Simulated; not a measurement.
**A computed series for GaSb: response to strain**

Take GaSb in the zinc blende structure (space group F-43m, No. 216; a = 6.213 Å) as the base. Axes: x, y, z lie along the cube axes.

Strains are applied to the cell and any free atomic positions relax; under biaxial strain the out-of-plane vector relaxes too.

Method: PBE (PAW, without spin-orbit coupling).

Notes on the quantities. pressure: mean of the normal stresses, compression positive.

```csv
case,volume per atom,pressure
base,29.99 Å³,0.0 GPa
"biaxial strain −2.50 %, plane normal [111], relaxed out of plane",28.83 Å³,(withheld)
"biaxial strain −2.08 %, plane normal [111], relaxed out of plane",29.02 Å³,1.6 GPa
"biaxial strain −1.25 %, plane normal [111], relaxed out of plane",29.41 Å³,0.9 GPa
"biaxial strain −0.83 %, plane normal [111], relaxed out of plane",29.60 Å³,(withheld)
"biaxial strain −0.42 %, plane normal [111], relaxed out of plane",29.79 Å³,0.3 GPa
"biaxial strain +0.42 %, plane normal [111], relaxed out of plane",30.18 Å³,-0.3 GPa
"biaxial strain +0.83 %, plane normal [111], relaxed out of plane",30.38 Å³,-0.6 GPa
"biaxial strain +1.25 %, plane normal [111], relaxed out of plane",30.57 Å³,(withheld)
"biaxial strain +1.67 %, plane normal [111], relaxed out of plane",30.77 Å³,-1.1 GPa
```

Problem. Fill in the withheld entries from the trend.

Solution. 
- biaxial strain −2.50 %, plane normal [111], relaxed out of plane, pressure: 2.0 GPa
- biaxial strain −0.83 %, plane normal [111], relaxed out of plane, pressure: 0.6 GPa
- biaxial strain +1.25 %, plane normal [111], relaxed out of plane, pressure: -0.8 GPa

Whether these cells are dynamically stable was not tested. All final runs are without spin polarisation.
